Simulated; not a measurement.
Input for a flat layer of composition ZnO (2 atoms a cell), a constructed model, named by its composition alone, at the in-plane lattice given, and its output, shortened (many SCF lines, notices, the band table and the forces are left out).

Input:
```yaml
crystal:
  lattice:
    - [3.29089653, 0.0, 0.0]
    - [-1.64544827, 2.85, 0.0]
    - [0.0, 0.0, 17.0]
  atoms:
    - { symbol: Zn, position: [0.33333333, 0.66666667, 0.47058824] }
    - { symbol: O, position: [0.66666667, 0.33333333, 0.47058824] }
basis:
  ecutwfc: 420
  ecutrho_ratio: 4
  xc_grid: 2
  fft_grid_basis: typed
kpoints:
  mp_grid: { grid: [9, 9, 1] }
hamiltonian:
  xc: pbe
  dispersion: d3bj
  pseudopotentials: { kind: paw }
scf:
  n_extra_bands: 8
  occupations: { method: fermi_dirac, width: 0.025 }
efield:
  axis: 3
  dipole_correction: true
relax:
  f_tol: 0.03
  max_steps: 120
  adjacent_minimum: "off"
output:
  forces: true
  dos: { e_range: [-8.0, 4.0], de: 0.1, projected: true }
  write_density: true
  volumetric_format: npy
  bader: true
  band_densities:
    - { e_range: [-1.5, 0.0] }
    - { e_range: [0.0, 1.5] }
```

```
Relaxation: its limit of steps is 120 (relax.max_steps)
Pseudopotentials: kind: paw
Pseudopotential: Zn, paw, valence charge 12
Pseudopotential: O, paw, valence charge 6
Functional definition: PBE
Crystal: 2 atoms, lattice volume = 159.444 Å³
Basis set: ecut = 420 eV, 3165 PW (Γ), exchange–correlation on 48×48×240 points (8 copies of the dense FFT grid, shifted against one another)
Bands: 17, of which v1, the nominal top of the filled ones, is band 9 counted from 1 (8 counted from 0)
Symmetry: 6 space group operations
k-points: 12 of 81 (time reversal used)
Initial density: superposition of atomic densities (neutral atoms: chi_scale 0, normalization atom), corrected by the library's trained network
Initial wavefunctions: pseudopotential atomic-orbital guess
Eigensolver: davidson
Functional: x = pbe(κ = 0.804, μ = 0.2195149727645171), c = pbe(β = 0.06672455060314922)
SCF iter   1: F=—  HF=-3886.561947 eV  |F-HF|=—  |Δ(HF+E_count)|=         —  Δρ=2.00e-3  dr2=3.05e-3  ethr=1.77e-3  p=-0.000 e·Å  D=-3.30e-7 V/Å  ΔV_dip=0.00 eV  dr2_dipole=1.68e-10  V_vac-E_F(+/−)=4.51/4.51 eV  ⟨swp⟩=6.2  Hψ=1124  notcnv=0  defer=1
all-band conjugate gradients solve this SCF's bands
preconditioner: auto → none
SCF iter   2: F=—  HF=-3886.563329 eV  |F-HF|=—  |Δ(HF+E_count)|=   1.38e-3  Δρ=6.78e-4  dr2=4.71e-4  ethr=1.70e-5  p=0.000 e·Å  D=9.43e-6 V/Å  ΔV_dip=-0.00 eV  dr2_dipole=4.43e-10  V_vac-E_F(+/−)=4.44/4.45 eV  ⟨swp⟩=2.1  Hψ=477  notcnv=0  defer=24
SCF iter   3: F=—  HF=-3886.563444 eV  |F-HF|=—  |Δ(HF+E_count)|=   1.15e-4  Δρ=4.66e-4  dr2=2.00e-4  ethr=2.61e-6  p=-0.000 e·Å  D=-2.54e-6 V/Å  ΔV_dip=0.00 eV  dr2_dipole=1.12e-11  V_vac-E_F(+/−)=4.43/4.43 eV  ⟨swp⟩=2.0  Hψ=348  notcnv=0  defer=24
SCF iter   4: F=—  HF=-3886.563693 eV  |F-HF|=—  |Δ(HF+E_count)|=   2.49e-4  Δρ=2.80e-4  dr2=6.81e-5  ethr=1.11e-6  p=-0.000 e·Å  D=-2.00e-6 V/Å  ΔV_dip=0.00 eV  dr2_dipole=1.52e-11  V_vac-E_F(+/−)=4.42/4.42 eV  ⟨swp⟩=2.2  Hψ=317  notcnv=0  defer=24
SCF iter   5: F=-3886.563769 eV  HF=-3886.563757 eV  |F-HF|=1.19e-5  |Δ(HF+E_count)|=   6.32e-5  Δρ=6.74e-5  dr2=4.85e-6  ethr=3.78e-7  p=-0.000 e·Å  D=-1.30e-6 V/Å  ΔV_dip=0.00 eV  dr2_dipole=5.97e-12  V_vac-E_F(+/−)=4.40/4.40 eV  ⟨swp⟩=3.0  Hψ=348
SCF iter   6: F=-3886.563771 eV  HF=-3886.563770 eV  |F-HF|=8.50e-7  |Δ(HF+E_count)|=   1.36e-5  Δρ=8.10e-6  dr2=7.44e-8  ethr=2.69e-8  p=0.000 e·Å  D=9.47e-7 V/Å  ΔV_dip=-0.00 eV  dr2_dipole=5.17e-12  V_vac-E_F(+/−)=4.40/4.40 eV  ⟨swp⟩=5.2  Hψ=920  notcnv=0
SCF 1 converged in 6 iterations: F = -3886.563771 eV  dr2 = 7.44e-8
relax step   1: F+E_penalty+E_count = -3886.56377116 eV  Δ(F+E_penalty+E_count) = +0.000e0 eV  Δτ_max = 0.0000 Å  (6 SCF iters, dr2 threshold 2.25e-5 eV, accepted)
Initial density: handed on by an earlier stage of this run
Initial wavefunctions: those handed on with the density
SCF iter   1: F=—  HF=-3886.563712 eV  |F-HF|=—  |Δ(HF+E_count)|=         —  Δρ=8.71e-6  dr2=8.73e-8  ethr=4.81e-10  p=0.000 e·Å  D=9.47e-7 V/Å  ΔV_dip=-0.00 eV  dr2_dipole=4.62e-12  V_vac-E_F(+/−)=4.40/4.40 eV  ⟨swp⟩=1.0  Hψ=696  notcnv=0
preconditioner: auto → none
SCF iter   2: F=-3886.563771 eV  HF=-3886.563771 eV  |F-HF|=2.51e-7  |Δ(HF+E_count)|=   5.84e-5  Δρ=5.64e-6  dr2=4.73e-8  ethr=4.81e-10  p=-0.000 e·Å  D=-6.72e-7 V/Å  ΔV_dip=0.00 eV  dr2_dipole=9.32e-13  V_vac-E_F(+/−)=4.40/4.40 eV  ⟨swp⟩=5.4  Hψ=727  notcnv=0…
SCF 2 converged in 2 iterations: F = -3886.563771 eV  dr2 = 4.73e-8
relax step   2: F+E_penalty+E_count = -3886.56377117 eV  Δ(F+E_penalty+E_count) = -7.669e-9 eV  Δτ_max = 0.0000 Å  (2 SCF iters, accepted)
solved again in the potential of the output density, both published band edges hold within their bars, but not every published eigenvalue does …
the relaxation is at rest under the 6 symmetry operations that the run kept from its start: a minimum is not shown …
SCF converged after 2 iterations
Stability not checked (too_few_readings)
Free energy (F): -3886.563771 eV
Harris-Foulkes:  -3886.563771 eV  (|F-HF|=2.51e-7)
Internal energy: -3886.563771 eV  (E = F + TS)
E sigma→0 (E₀):  -3886.563771 eV
Fermi energy:    -2.551370 eV
Dipole field:    D = 0.000001 V/Å  (p = 0.000001 e·Å, saw-weighted, corrected)
Levels:          The Fermi level and band energies are counted from a zero that moves with the ramp; work functions are not
--- Per-component energies (eV) ---
  E_band       = -158.183126
  E_kinetic    = 303.893113
  E_local      = -9334.821115  (includes V_loc(G=0)·N_el)
  E_nonlocal   = 665.912857
  E_hartree    = 4393.695916
  E_xc         = -209.174909
  E_vxc        = -143.695355  (∫ρ·V_xc dr)
  E_paw        = -1988.554191  (= ΣΔE_a)
  E_vpaw       = -436.858698  (= ΣTr[D̂ρ^β])
  E_aug_tail   = 0.002104  (compensation charges beyond the density's cutoff)
  E_efield     = 0.000000  (sawtooth field / dipole correction)
  E_vefield    = 0.000000  (∫n·V_field dr)
  E_ewald      = 2282.643850
  E_disp       = -0.161395  (pairwise vdW)
  E_smearing   = -0.000000  (= −TS)
  E_closure    = 0.000000  (closes the sum)
  Σ components = -3886.563771   (vs F -3886.563771, Δ=0.00e0)
  [band-id]    e_kinetic+e_local+e_nonlocal+2·e_hartree+e_vxc+e_vpaw+e_augmentation_tail+e_vefield = -158.175263   (vs E_band -158.183126, Δ=7.86e-3)
--- Relaxed structure (2 steps of the walk, 2 accepted, 0 SCFs on fresh bases) ---
  F+E_penalty+E_count = -3886.56377117 eV
  atoms:
    - { symbol: Zn, position: [0.33333333333333326, 0.6666666666666665, 0.47058823999999994] }
    - { symbol: O, position: [0.6666666666666666, 0.33333333333333337, 0.47058823999999994] }
--- Bader charges: 2 sites ---
  site symbol  charge [e]  shift [e]
     0     Zn      1.2028     0.0137
     1      O     -1.2028     0.0137
  estimated error of the sums over rays = 3.5e-4 e
--- Band densities, each state counted as filled ---
  window                                       electrons  max residual (eV)  cut levels
  e_range: [-1.5, 0]                            0.493827             1.8e-6           0
  e_range: [0, 1.5]                             0.172840             1.2e-4           0
```
